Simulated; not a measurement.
Defect: C vacancy in Be2C (Fm-3m), charge state +2. All values below come from PBE, PAW (plane waves to 420 eV).

Settings: 96 host sites, the relaxed PBE lattice, a 2×2×2 k-point mesh shifted by half a step, smearing 0.01 eV, spin-restricted, no image-charge correction. Static, classical nuclei. The charge state is imposed; whether it is stable for some Fermi level was not computed. Forms of the defect that were not tried may lie lower.

Relaxed starting cell (atoms counted from 1):

```yaml
crystal:
  lattice:
    - [8.65679, 0.00000, 0.00000]
    - [0.00000, 8.65679, 0.00000]
    - [0.00000, 0.00000, 8.65679]
  atoms:
    - { symbol: Be, position: [0.12436, 0.12448, 0.37656] }
    - { symbol: Be, position: [0.13167, 0.13178, 0.86800] }
    - { symbol: Be, position: [0.12574, 0.62465, 0.37513] }
    - { symbol: Be, position: [0.12436, 0.62322, 0.87531] }
    - { symbol: Be, position: [0.62454, 0.12585, 0.37513] }
    - { symbol: Be, position: [0.62311, 0.12447, 0.87531] }
    - { symbol: Be, position: [0.62470, 0.62481, 0.37497] }
    - { symbol: Be, position: [0.62454, 0.62465, 0.87392] }
    - { symbol: Be, position: [0.12574, 0.37518, 0.37513] }
    - { symbol: Be, position: [0.12436, 0.37662, 0.87530] }
    - { symbol: Be, position: [0.12436, 0.87536, 0.37657] }
    - { symbol: Be, position: [0.13165, 0.86806, 0.86800] }
    - { symbol: Be, position: [0.62470, 0.37503, 0.37498] }
    - { symbol: Be, position: [0.62454, 0.37518, 0.87394] }
    - { symbol: Be, position: [0.62454, 0.87398, 0.37513] }
    - { symbol: Be, position: [0.62309, 0.87536, 0.87531] }
    - { symbol: C, position: [0.99981, 0.99992, 0.49986] }
    - { symbol: C, position: [0.99980, 0.49992, 0.99986] }
    - { symbol: C, position: [0.99980, 0.49992, 0.49987] }
    - { symbol: C, position: [0.49981, 0.99992, 0.99986] }
    - { symbol: C, position: [0.49980, 0.99991, 0.49986] }
    - { symbol: C, position: [0.49980, 0.49992, 0.99986] }
    - { symbol: C, position: [0.49981, 0.49992, 0.49986] }
    - { symbol: Be, position: [0.12436, 0.37662, 0.12442] }
    - { symbol: Be, position: [0.12574, 0.37518, 0.62460] }
    - { symbol: Be, position: [0.13167, 0.86805, 0.13173] }
    - { symbol: Be, position: [0.12436, 0.87537, 0.62316] }
    - { symbol: Be, position: [0.62454, 0.37518, 0.12580] }
    - { symbol: Be, position: [0.62470, 0.37503, 0.62476] }
    - { symbol: Be, position: [0.62310, 0.87536, 0.12442] }
    - { symbol: Be, position: [0.62454, 0.87398, 0.62460] }
    - { symbol: Be, position: [0.13165, 0.13177, 0.13171] }
    - { symbol: Be, position: [0.12436, 0.12447, 0.62316] }
    - { symbol: Be, position: [0.12436, 0.62321, 0.12441] }
    - { symbol: Be, position: [0.12574, 0.62465, 0.62460] }
    - { symbol: Be, position: [0.62311, 0.12447, 0.12442] }
    - { symbol: Be, position: [0.62455, 0.12584, 0.62460] }
    - { symbol: Be, position: [0.62453, 0.62465, 0.12580] }
    - { symbol: Be, position: [0.62469, 0.62481, 0.62475] }
    - { symbol: C, position: [0.99981, 0.24739, 0.24733] }
    - { symbol: C, position: [0.99981, 0.24739, 0.75239] }
    - { symbol: C, position: [0.99981, 0.75244, 0.24733] }
    - { symbol: C, position: [0.99980, 0.75245, 0.75239] }
    - { symbol: C, position: [0.49981, 0.24938, 0.24932] }
    - { symbol: C, position: [0.49980, 0.24938, 0.75040] }
    - { symbol: C, position: [0.49980, 0.75046, 0.24932] }
    - { symbol: C, position: [0.49980, 0.75045, 0.75040] }
    - { symbol: Be, position: [0.37651, 0.12447, 0.12442] }
    - { symbol: Be, position: [0.37508, 0.12585, 0.62460] }
    - { symbol: Be, position: [0.37507, 0.62465, 0.12580] }
    - { symbol: Be, position: [0.37491, 0.62481, 0.62475] }
    - { symbol: Be, position: [0.86795, 0.13177, 0.13172] }
    - { symbol: Be, position: [0.87526, 0.12447, 0.62317] }
    - { symbol: Be, position: [0.87525, 0.62322, 0.12442] }
    - { symbol: Be, position: [0.87386, 0.62465, 0.62460] }
    - { symbol: Be, position: [0.37506, 0.37518, 0.12579] }
    - { symbol: Be, position: [0.37491, 0.37503, 0.62475] }
    - { symbol: Be, position: [0.37651, 0.87536, 0.12442] }
    - { symbol: Be, position: [0.37507, 0.87398, 0.62459] }
    - { symbol: Be, position: [0.87525, 0.37662, 0.12442] }
    - { symbol: Be, position: [0.87388, 0.37518, 0.62460] }
    - { symbol: Be, position: [0.86795, 0.86806, 0.13171] }
    - { symbol: Be, position: [0.87525, 0.87536, 0.62315] }
    - { symbol: C, position: [0.24728, 0.99991, 0.24733] }
    - { symbol: C, position: [0.24727, 0.99992, 0.75239] }
    - { symbol: C, position: [0.24926, 0.49992, 0.24932] }
    - { symbol: C, position: [0.24926, 0.49992, 0.75040] }
    - { symbol: C, position: [0.75233, 0.99991, 0.24734] }
    - { symbol: C, position: [0.75233, 0.99991, 0.75239] }
    - { symbol: C, position: [0.75034, 0.49991, 0.24932] }
    - { symbol: C, position: [0.75034, 0.49991, 0.75040] }
    - { symbol: Be, position: [0.37492, 0.37503, 0.37497] }
    - { symbol: Be, position: [0.37507, 0.37518, 0.87393] }
    - { symbol: Be, position: [0.37507, 0.87398, 0.37512] }
    - { symbol: Be, position: [0.37650, 0.87536, 0.87530] }
    - { symbol: Be, position: [0.87388, 0.37517, 0.37512] }
    - { symbol: Be, position: [0.87525, 0.37661, 0.87531] }
    - { symbol: Be, position: [0.87525, 0.87536, 0.37656] }
    - { symbol: Be, position: [0.86793, 0.86805, 0.86799] }
    - { symbol: Be, position: [0.37507, 0.12585, 0.37512] }
    - { symbol: Be, position: [0.37650, 0.12447, 0.87531] }
    - { symbol: Be, position: [0.37492, 0.62481, 0.37497] }
    - { symbol: Be, position: [0.37507, 0.62465, 0.87392] }
    - { symbol: Be, position: [0.87525, 0.12447, 0.37657] }
    - { symbol: Be, position: [0.86796, 0.13176, 0.86802] }
    - { symbol: Be, position: [0.87387, 0.62465, 0.37513] }
    - { symbol: Be, position: [0.87525, 0.62321, 0.87531] }
    - { symbol: C, position: [0.24728, 0.24739, 0.99986] }
    - { symbol: C, position: [0.24927, 0.24938, 0.49986] }
    - { symbol: C, position: [0.24728, 0.75244, 0.99986] }
    - { symbol: C, position: [0.24926, 0.75046, 0.49986] }
    - { symbol: C, position: [0.75233, 0.24739, 0.99987] }
    - { symbol: C, position: [0.75035, 0.24937, 0.49987] }
    - { symbol: C, position: [0.75233, 0.75244, 0.99986] }
    - { symbol: C, position: [0.75034, 0.75045, 0.49986] }
```
Cell charge +2.

End state 1 differs by these moves (Å; atoms that move under 0.08 Å are left out):

```tsv
atom	element	Δx	Δy	Δz
2	Be	0.00	-0.12	0.12
10	Be	0.06	0.04	0.06
12	Be	-0.06	0.04	0.06
25	Be	0.05	0.05	-0.05
26	Be	-0.05	0.05	-0.05
32	Be	-0.06	-0.06	-0.04
33	Be	0.06	-0.06	-0.04
41	C	0.00	-2.12	2.12
52	Be	0.06	-0.06	-0.04
53	Be	-0.06	-0.06	-0.04
61	Be	-0.05	0.05	-0.05
62	Be	0.05	0.05	-0.05
77	Be	-0.06	0.04	0.06
79	Be	0.06	0.04	0.06
85	Be	0.00	-0.12	0.12
```

Task: What is the computed forward and backward barriers to end state 1 (PBE, PAW)?

Result: forward 7.09 eV, backward 7.09 eV; at the saddle point atom 41 has neighbours 2 Be at 1.55 Å. The saddle point's order was not checked, and it lies on a symmetry element of the cell, where a band can be held.
